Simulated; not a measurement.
Consider PbSe in the rock salt structure (space group Fm-3m, No. 225; a = 6.102 Å).

Now apply this change: a fraction x = 0.5 of the Se sites is given to S, ordered in a cell of 8 atoms (starting symmetry I4_1/amd) and fully relaxed.

The other end (x = 1) is PbS in the rock salt structure (space group Fm-3m, No. 225): 25.71 Å³/atom, gap 0.19 eV.

Levels (PAW): PBEsol (420 eV, spin-orbit coupling left out); r2SCAN (500 eV, scalar-relativistic without spin-orbit coupling).

The geometry is relaxed with PBEsol.

- PBEsol band gap = 0.16 eV
- PBEsol gap character = direct at X
- PBEsol width of the top valence band = 1.73 eV
- PBEsol pressure = 0.00 GPa

Predict the band gap, gap character, width of the top valence band and pressure from r2SCAN.

The band gap increases by 0.363 eV to 0.53 eV; the gap character (in this cell's own zone, which can be folded) stays direct at X; the width of the top valence band rises by 0.063 eV (1.73 eV → 1.80 eV); the pressure goes from zero to 2.14 GPa.

Single points use the geometry relaxed with PBEsol. Their cutoffs differ, which shifts pressures a little. Each cell is one ordered arrangement of few atoms, which overstates ordering effects compared with a random alloy. Spin-orbit coupling, missing from the scalar runs, can matter with Pb. Whether these cells are dynamically stable was not tested. The zero or small gap of Pb2SeS, PbSe and PbS can change with the level of theory. k-point labels follow each cell's own Brillouin zone.
